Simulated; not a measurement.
# TiO2, response to strain

The reference is TiO2 in the rutile structure (space group P4_2/mnm, No. 136).

```
TiO2
1.0
    4.64343     0.00000     0.00000
    0.00000     4.64343     0.00000
    0.00000     0.00000     2.96381
Ti O
2 4
Direct
  0.00000   0.00000   0.00000
  0.50000   0.50000   0.50000
  0.30513   0.30513   0.00000
  0.80513   0.19487   0.50000
  0.19487   0.80513   0.50000
  0.69487   0.69487   0.00000
```

Cartesian axes are those of the cell as printed.

Strains are applied to the cell and any free atomic positions relax; under biaxial strain the out-of-plane vector relaxes too.

Levels (PAW): PBE (420 eV, no spin-orbit coupling); r2SCAN (500 eV, scalar-relativistic without spin-orbit coupling).

The base cell above is that of PBE; each level relaxes its own structures.

```csv
case,"shift of the gap caused by the change, PBE","shift of the gap caused by the change, r2SCAN"
"biaxial strain −2.05 %, plane normal [001], relaxed out of plane",-0.01 eV,…
"biaxial strain +0.63 %, plane normal [001], relaxed out of plane",+0.02 eV,…
isotropic strain −2.43 %,+0.08 eV,+0.11 eV
```

Question: What belongs in the blanks?

Answer: 
- biaxial strain −2.05 %, plane normal [001], relaxed out of plane, shift of the gap caused by the change, r2SCAN: +0.02 eV
- biaxial strain +0.63 %, plane normal [001], relaxed out of plane, shift of the gap caused by the change, r2SCAN: +0.01 eV

The two levels differ by at most about 0.03 eV. Both give the largest shift for the isotropic compression, but they put the two biaxial cases in opposite order, and the small shift under biaxial compression changes sign between them.

Whether these cells are dynamically stable was not tested. All final runs are without spin polarisation.
